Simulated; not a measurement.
A run: PtSe2 with a change (isotropic strain +0.50 %); PBEsol-D3(BJ) (plane waves to 420 eV, PAW, without spin-orbit coupling).

Input:

Input:
```yaml
crystal:
  lattice:
    - [3.7572226645, 0, 0]
    - [-1.8786113323, 3.2538502751, 0]
    - [0, 0, 4.6582160627]
  atoms:
    - { symbol: Pt, position: [0, 0, 0] }
    - { symbol: Se, position: [0.3333333333, 0.6666666667, 0.2720132522] }
    - { symbol: Se, position: [0.6666666667, 0.3333333333, 0.7279867478] }
basis: { ecutwfc: 420, ecutrho_ratio: 4, xc_grid: 2, fft_grid_basis: typed }
kpoints: { mp_grid: { grid: [18, 18, 13] } }
hamiltonian:
  xc: pbesol
  dispersion: d3bj
  pseudopotentials: { kind: paw }
scf: { occupations: { method: fermi_dirac, width: 0.1 }, convergence: { dr2_threshold: 0.0000000003 } }
relax: { f_tol: 0.005, max_steps: 50 }
output: { forces: true, stress: true }
checkpoint: { write: state.ck, write_every: 1000 }
```

Output (explanatory and most iteration lines left out):

```
Relaxation: its limit of steps is 50 (relax.max_steps)
Pseudopotential: Pt, paw, valence charge 18
Pseudopotential: Se, paw, valence charge 16
Crystal: 3 atoms, lattice volume = 56.949 Å³
Basis set: ecut = 420 eV, 1107 PW (Γ), exchange–correlation on 54×54×64 points (8 copies of the dense FFT grid, shifted against one another)
Bands: 30, of which v1, the nominal top of the filled ones, is band 25 counted from 1 (24 counted from 0)
Symmetry: 12 space group operations
Space group: P-3m1 (ITA 164), of the structure as read, at distance tolerance 3.8e-5 Å
k-points: 421 of 4212
Functional: x = pbesol(κ = 0.804, μ = 0.12345679012345678), c = pbesol(β = 0.046)
SCF iter   1: F=—  HF=-23234.829982 eV  |F-HF|=—  |Δ(HF+E_count)|=         —  Δρ=4.02e-3  dr2=1.01e-2  ethr=1.77e-3  ⟨swp⟩=5.2  Hψ=48103  notcnv=0
SCF iter   2: F=—  HF=-23234.830943 eV  |F-HF|=—  |Δ(HF+E_count)|=   9.61e-4  Δρ=3.03e-3  dr2=5.98e-3  ethr=2.02e-5  ⟨swp⟩=2.0  Hψ=28203  notcnv=0
SCF 1 converged in 8 iterations: F = -23234.828594 eV  dr2 = 1.02e-11
relax step   1: F+E_penalty+E_count = -23234.82859423 eV  Δ(F+E_penalty+E_count) = +0.000e0 eV  max|allowed force component| = 1.507e-1 eV/Å  Δτ_max = 0.0000 Å  (8 SCF iters, accepted)
Crystal: 3 atoms, lattice volume = 56.949 Å³
SCF iter   1: F=—  HF=-23234.829429 eV  |F-HF|=—  |Δ(HF+E_count)|=         —  Δρ=1.99e-3  dr2=2.70e-3  ethr=5.38e-6  ⟨swp⟩=1.9  Hψ=42319  notcnv=0
SCF iter   2: F=—  HF=-23234.829500 eV  |F-HF|=—  |Δ(HF+E_count)|=   7.06e-5  Δρ=1.45e-3  dr2=2.75e-3  ethr=5.38e-6  ⟨swp⟩=2.0  Hψ=20720  notcnv=0
SCF 2 converged in 7 iterations: F = -23234.828836 eV  dr2 = 1.51e-11
relax step   2: F+E_penalty+E_count = -23234.82883570 eV  Δ(F+E_penalty+E_count) = -2.415e-4 eV  max|allowed force component| = 1.417e-1 eV/Å  Δτ_max = 0.0227 Å  (7 SCF iters, accepted)
Crystal: 3 atoms, lattice volume = 56.949 Å³
SCF iter   1: F=—  HF=-23234.830510 eV  |F-HF|=—  |Δ(HF+E_count)|=         —  Δρ=9.55e-4  dr2=6.20e-4  ethr=1.25e-5  ⟨swp⟩=3.2  Hψ=26169  notcnv=0
SCF iter   2: F=—  HF=-23234.830519 eV  |F-HF|=—  |Δ(HF+E_count)|=   8.68e-6  Δρ=6.79e-4  dr2=5.93e-4  ethr=1.24e-6  ⟨swp⟩=2.1  Hψ=23175  notcnv=0
SCF 3 converged in 6 iterations: F = -23234.830378 eV  dr2 = 8.24e-11
relax step   3: F+E_penalty+E_count = -23234.83037794 eV  Δ(F+E_penalty+E_count) = -1.542e-3 eV  max|allowed force component| = 2.930e-4 eV/Å  Δτ_max = 0.0109 Å  (6 SCF iters, accepted)
SCF converged after 6 iterations
Free energy (F): -23234.830378 eV
Internal energy: -23234.805654 eV  (E = F + TS)
E sigma→0 (E₀):  -23234.818016 eV
Entropy (-TS):   -0.024724 eV (-8.241 meV/atom)
Fermi energy:    14.304352 eV
  E_disp       = -1.370830  (pairwise vdW)
--- Forces (eV/Å), atoms counted from 1 ---
  atom   1  Pt     0.00000000    -0.00000000     0.00000000
  atom   2  Se    -0.00000000     0.00000000    -0.00029297
  atom   3  Se     0.00000000    -0.00000000     0.00029297
--- Stress (GPa, compression-positive) ---
       -1.679341      -0.000000      -0.000000
       -0.000000      -1.679341      -0.000000
       -0.000000       0.000000      -0.976819
  P = ⅓ Tr σ = -1.4452 GPa (-14.452 kbar)
--- Relaxed structure (3 steps of the walk, 3 accepted, 0 SCFs on fresh bases) ---
  atoms:
    - { symbol: Pt, position: [-7.025427472900084e-36, 1.335868746529464e-35, 0.0] }
    - { symbol: Se, position: [0.33333333333333326, 0.6666666666666665, 0.26948400957737306] }
    - { symbol: Se, position: [0.6666666666666665, 0.3333333333333332, 0.7305159904226267] }
```

Stability against distortions was not tested. The final runs are not spin-polarised. The cell was made from PtSe2 in the CdI2 type structure (space group P-3m1, No. 164; layered) by this change: isotropic strain +0.50 %, counted from the cell relaxed at this level (a = 3.739 Å, c = 4.635 Å). That c is well short of the measured one: this level draws the layers too close together.
